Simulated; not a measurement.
Take InP in the zinc blende structure (space group F-43m, No. 216; a = 5.907 Å) as the base.

Structures relaxed with r2SCAN (plane waves to 500 eV, PAW, no spin-orbit coupling).

Base:

Simulated powder pattern, Cu Kα1, λ = 1.54056 Å (kinematic, ideal powder, no thermal factors, no anomalous dispersion; the 10 strongest lines at most, above 2 %, up to 2θ = 90°):

| 2θ (°) | I/Imax (%) | hkl |
|---|---|---|
| 26.11 | 100 | (111) |
| 30.24 | 26 | (200) |
| 43.29 | 56 | (220) |
| 51.25 | 45 | (311) |
| 53.71 | 6.9 | (222) |
| 62.88 | 8.8 | (400) |
| 69.28 | 18 | (331) |
| 71.35 | 8.4 | (420) |
| 79.41 | 18 | (422) |
| 85.31 | 14 | (511) |

After one change:

Simulated powder pattern, Cu Kα1, λ = 1.54056 Å (kinematic, ideal powder, no thermal factors, no anomalous dispersion; the 10 strongest lines at most, above 2 %, up to 2θ = 90°):

| 2θ (°) | I/Imax (%) |
|---|---|
| 26.62 | 100 |
| 30.81 | 7.0 |
| 30.85 | 14 |
| 44.16 | 38 |
| 44.18 | 9.6 |
| 44.20 | 9.7 |
| 52.28 | 14 |
| 52.34 | 29 |
| 70.80 | 11 |
| 81.30 | 6.2 |

**Question.** Which of these changes matches the shifts?
(A) x(Al) = 0.5, 4 atoms, R3m
(B) x(Al) = 0.25, 8 atoms, Cm
(C) x(Al) = 0.75, 8 atoms, Amm2

**Answer.** B, x(Al) = 0.25, 8 atoms, Cm. Its volume per atom is 24.32 Å³ against 25.76 Å³, and its space group is Cm (No. 8).

Each cell is one ordered arrangement of few atoms, which overstates ordering effects compared with a random alloy. Stability against distortions was not tested.

The program is a first-principles code.
